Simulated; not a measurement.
**LiBr: 3 layers**

The reference is LiBr in the rock salt structure (space group Fm-3m, No. 225; a = 5.411 Å). Axes: x, y, z lie along the cube axes.

Modification: a free-standing slab of 3 layers (6 atoms, 2 a layer) is cut normal to the z axis, with 15 Å of vacuum and the in-plane cell held at bulk.

Level of theory: PBEsol/PAW, no SOC. Settings: 9×9×1 k-points, 0.05 eV Fermi–Dirac smearing, for the changed cell.

The layer's space group (with vacuum) comes out as P4/mmm (No. 123) and the shortest interatomic distance shrinks by 0.135 Å, from 2.706 Å to 2.571 Å. The band gap drops by 0.08 eV, from 4.98 eV to 4.90 eV and the gap character amounts to indirect, Γ–X (70 % along) → Γ. The smallest direct gap is still 4.99 eV and the excess energy per area of both faces (slab less bulk energy over the cell's area: twice a surface energy) is 0.31 J/m². The change of the spacing d12 from its bulk value of 2.706 Å amounts to -1.6 %.

Final structure:

```
CELL_PARAMETERS angstrom
      3.82639     0.00000     0.00000
      0.00000     3.82639     0.00000
      0.00000     0.00000    20.41133
ATOMIC_POSITIONS crystal
  Br 0.25000 0.75000 0.36518
  Li 0.75000 0.25000 0.37406
  Br 0.75000 0.25000 0.50000
  Li 0.25000 0.75000 0.50000
  Br 0.25000 0.75000 0.63482
  Li 0.75000 0.25000 0.62594
```

Slab and bulk use different k-meshes, which limits the precision of the excess energy. No phonon test of stability was made. k-point labels follow each cell's own Brillouin zone.
